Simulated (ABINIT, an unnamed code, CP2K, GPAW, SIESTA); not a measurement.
One structure in several programs: BeO (P6_3mc, 4 atoms in the cell)

Band-structure calculation.

```
CELL_PARAMETERS angstrom
      2.66734     0.00000     0.00000
     -1.33367     2.30998     0.00000
      0.00000     0.00000     4.33226
ATOMIC_POSITIONS crystal
  Be 0.33333 0.66667 0.00016
  Be 0.66667 0.33333 0.50016
  O  0.33333 0.66667 0.37734
  O  0.66667 0.33333 0.87734
```

Shared settings, as the unnamed code writes them: kpoints.mp_grid.grid = 7 7 4; scf.occupations.method = fixed. Potentials and cutoffs stand in the table.

```csv
code,model,gap along the path (eV),smallest direct gap (eV),cutoff
unnamed code,"PBE, default PAW files",7.98,7.98,default
ABINIT,"PBE, norm-conserving pseudopotentials (PseudoDojo nc-sr-05 PBE standard)",8.05,8.05,44 Ha
CP2K,"PBE, GPW, DZVP-MOLOPT-SR-GTH basis, GTH-PBE potentials (GTH_POTENTIALS)",7.96,7.96,grid 600 Ry
GPAW,"PBE, GPAW PAW datasets PBE (gpaw-data 1.0.1)",7.97,7.97,950 eV
SIESTA,"GGA PBE, numerical atomic orbitals TZP, PseudoDojo PBE standard norm-conserving potentials (rewritten from UPF to PSML)",7.98,7.98,grid 400 Ry
```

The spread over the programs that give each value: gap along the path within 0.09 eV; smallest direct gap within 0.09 eV.

CP2K and SIESTA use small atom-centred bases, whose incompleteness enters pressures, forces and empty levels differently from a plane-wave cutoff.

The starting cell comes from a database of computed structures (which also holds hypothetical and non-ambient phases and stackings), without a prior relaxation at this level. Its lattice was rescaled by a random factor within 2.5 % of one.

Left out of this page: Quantum ESPRESSO, Elk and FLEUR (not drawn, or without a comparable value).

Keys are those of the unnamed code.
